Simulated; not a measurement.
Base system: KI in the rock salt structure (space group Fm-3m, No. 225; a = 7.182 Å). Axes: x, y, z lie along the cube axes.

All numbers come from plane-wave PAW DFT at the PBE level (unnamed code 420 eV), no SOC.

Strains are applied to the cell and any free atomic positions relax.

One change was made to it. Results:

| quantity | base | after |
|---|---|---|
| valley order (the lowest conduction-band minima on the path, energy above the VBM, named in the base's zone) | Γ 3.86 eV; X along ⟨100⟩ 5.02 eV | Γ 3.89 eV; X along [001] 4.98 eV; X along [100] 5.00 eV |
| energy relative to the base (free energy F) | 0 meV/atom | +0.8 meV/atom |
| pressure (mean of the normal stresses, compression positive) | 0.0 kbar | 1.7 kbar |

Question: What was done to the base?
(A) uniaxial strain ε_zz = −1.50 %
(B) uniaxial strain ε_zz = −2.50 %
(C) uniaxial strain ε_zz = +2.00 %
(D) uniaxial strain ε_zz = +1.50 %

Answer: A, uniaxial strain ε_zz = −1.50 %. For comparison, the valley order in the other runs: uniaxial strain ε_zz = +2.00 % gives Γ 3.81 eV; X along [100] 5.04 eV; X along [001] 5.05 eV; uniaxial strain ε_zz = −2.50 % gives Γ 3.91 eV; X along [001] 4.96 eV; X along [100] 4.99 eV; uniaxial strain ε_zz = +1.50 % gives Γ 3.82 eV; X along [100] 5.03 eV; X along [001] 5.04 eV.

With I present, leaving out spin-orbit coupling can change the band edges. The levels and masses belong to the bands next to the band gap. Stability against distortions was not tested.
